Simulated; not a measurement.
Cell of SnSe2 on SnSe2 on SnSe2 (SnSe2 octahedral (1T); facing atoms over hollows or bridges), atoms relaxed in a fixed cell:

```
CELL_PARAMETERS angstrom
      3.82388     0.00000     0.00000
     -1.91194     3.31158     0.00000
      0.00000     0.00000    33.74000
ATOMIC_POSITIONS crystal
  Se 0.66667 0.33333 0.27396
  Sn 0.00000 0.00000 0.32137
  Se 0.33333 0.66667 0.36881
  Se 0.66667 0.33333 0.45260
  Sn 0.00000 0.00000 0.49999
  Se 0.33333 0.66667 0.54737
  Se 0.66667 0.33333 0.63121
  Sn 0.00000 0.00000 0.67864
  Se 0.33333 0.66667 0.72606
```

Computed with PBE+D3(BJ) (plane waves to 420 eV, PAW). No spin–orbit coupling. Its k-point mesh 9×9×1, Fermi–Dirac width 0.01 eV. A dipole correction is on.

Problem. Give the plane-averaged electrostatic potential energy of an electron along the normal (the smooth PAW potential), about its mean over the cell, from 5 Å under the lowest atom to 5 Å over the highest.

Solution. 
```
z (Å) | V (eV)
    4.358 | ############################## 3.67
    4.639 | ############################## 3.67
    4.920 | ############################## 3.67
    5.202 | ############################## 3.67
    5.483 | ############################## 3.67
    5.764 | ############################## 3.66
    6.045 | ############################## 3.66
    6.326 | ############################## 3.66
    6.607 | ############################## 3.65
    6.889 | ############################## 3.63
    7.170 | ############################## 3.58
    7.451 | ############################# 3.46
    7.732 | ############################# 3.20
    8.013 | ########################### 2.59
    8.294 | ###################### 1.09
    8.576 | ############## -1.70
    8.857 | ######### -3.36
    9.138 | ###### -4.11
    9.419 | ##### -4.69
    9.700 | ### -5.38
    9.981 |  -6.17
   10.263 | # -5.80
   10.544 | ###### -4.29
   10.825 | ########## -3.08
   11.106 | ####### -4.07
   11.387 | ## -5.69
   11.668 |  -6.22
   11.950 | ## -5.52
   12.231 | #### -4.80
   12.512 | ###### -4.23
   12.793 | ######## -3.54
   13.074 | ############# -2.10
   13.355 | ##################### 0.60
   13.637 | ######################### 2.14
   13.918 | ########################## 2.40
   14.199 | ######################## 1.70
   14.480 | ################# -0.62
   14.761 | ########## -2.90
   15.042 | ####### -3.89
   15.324 | ##### -4.49
   15.605 | ### -5.11
   15.886 | # -5.93
   16.167 |  -6.16
   16.448 | ### -5.11
   16.729 | ######### -3.40
   17.011 | ######### -3.41
   17.292 | ### -5.11
   17.573 |  -6.16
   17.854 | # -5.93
   18.135 | ### -5.10
   18.416 | ##### -4.49
   18.698 | ####### -3.89
   18.979 | ########## -2.89
   19.260 | ################# -0.60
   19.541 | ######################## 1.71
   19.822 | ########################## 2.40
   20.103 | ######################### 2.14
   20.385 | ##################### 0.61
   20.666 | ############# -2.09
   20.947 | ######## -3.53
   21.228 | ###### -4.23
   21.509 | #### -4.80
   21.790 | ## -5.52
   22.072 |  -6.22
   22.353 | ## -5.69
   22.634 | ####### -4.07
   22.915 | ########## -3.08
   23.196 | ###### -4.29
   23.477 | # -5.80
   23.759 |  -6.17
   24.040 | ### -5.38
   24.321 | ##### -4.69
   24.602 | ###### -4.11
   24.883 | ######### -3.36
   25.164 | ############## -1.71
   25.446 | ###################### 1.08
   25.727 | ########################### 2.59
   26.008 | ############################# 3.20
   26.289 | ############################# 3.46
   26.570 | ############################## 3.58
   26.851 | ############################## 3.63
   27.133 | ############################## 3.65
   27.414 | ############################## 3.66
   27.695 | ############################## 3.66
   27.976 | ############################## 3.66
   28.257 | ############################## 3.67
   28.538 | ############################## 3.67
   28.820 | ############################## 3.67
   29.101 | ############################## 3.67
   29.382 | ############################## 3.67
```
